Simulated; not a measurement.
Subject: the energy of the reaction as written. Reaction: 1/2 cell B → cell A. The sign is products less reactants.

Cell A: a sheet of composition Sb, 1 atom, square cell of 2.98 Å (8.9 Å²), symmetry P4/mmm, 0.0 Å thick under 16 Å of vacuum, in-plane vectors relaxed; planes from bottom to top: Sb; a model cell; spin state with PBE: no moments, k-point mesh 12×12×1.
```yaml
crystal:
  lattice:
    - [2.97815, 0.00000, 0.00000]
    - [0.00000, 2.97815, 0.00000]
    - [0.00000, 0.00000, 16.00000]
  atoms:
    - { symbol: Sb, position: [0.00000, 0.00000, 0.50000] }
```

Cell B: a sheet of composition Sb2, 2 atoms, hexagonal cell of 4.12 Å (14.7 Å²), symmetry P-3m1, 1.6 Å thick under 16 Å of vacuum, in-plane vectors relaxed; planes from bottom to top: Sb × 2; a model cell; spin state with PBE: run without spin, k-point mesh 12×12×1.
```
Sb
1.0
    4.12248     0.00000     0.00000
   -2.06124     3.57017     0.00000
    0.00000     0.00000    17.65000
Sb
2
Direct
  0.33333   0.66667   0.54629
  0.66667   0.33333   0.45371
```

Plane-wave PAW calculations with the program, its PAW set soft_1, cutoff 420 eV, 500 eV for r2SCAN. The structures are at rest with PBE; other levels are single points on them. Neutral cells; Fermi-Dirac smearing of at most 0.05 eV in the solids, energies taken to zero width. The lattices are those relaxed with PBE, so at other levels the solids can be strained, which can change the spread. A dispersion term (D3(BJ), or D4 for r2SCAN) was computed beside these levels and is taken off wherever the name lacks it. No zero-point or thermal terms. Spin-orbit coupling is left out. The state moves with the level: A has a net moment of 0.2 μB with r2SCAN and 0.0 μB with PBE. The cells' k-point meshes differ in density, so the last digit is unsettled. Cell A has symmetry P4/mmm and got no random move, so less symmetric positions, which may lie lower, weren't tried. Cell B has symmetry P-3m1 and got no random move, so less symmetric positions, which may lie lower, weren't tried.

Estimate the value that r2SCAN returns for this input.

0.61 eV, for 1/2 cell B → cell A.

What do the other levels give, and how wide is the spread?


```csv
Functional,value (eV),less r2SCAN
PBE,0.52,-0.09
```

The two levels differ by 0.09 eV, with r2SCAN the higher. No measured value is at hand to say which is closer.
